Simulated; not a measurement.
Surface energy of the (221) surface of bcc Li in its 1x1 cell, outermost plane spacing 0.57 Å in the ideal cut, worked from total energies, which count from the potentials' own zero.

All values below come from LDA, at the PBE geometry (plane waves to 420 eV, PAW).

Set-up: 19 atoms, 10.3 Å thick at the start (thin: gaps and levels are the slab's own); mesh 8x5x1; 0.1 eV smearing; dipole correction on; single point; on the structure that PBE left under its start's symmetry; no spin, no spin-orbit, no U.

```json
[
 {"quantity": "slab, Li19", "value": "-3828.5365 eV"},
 {"quantity": "bulk cell, Li, on the slab's in-plane mesh", "value": "-201.6361 eV"},
 {"quantity": "area of one face", "value": "35.449 Å²"}
]
```

**Question.** What surface energy follows, as the mean over the slab's two faces?

**Answer.** the slab holds N = 19 bulk cells, so E(slab) − N·E(bulk) = 2.549 eV. Divided by 2A = 70.90 Å² this is 35.9 meV/Å², and with 1 eV/Å² = 16.02 J/m², γ = 0.58 J/m².
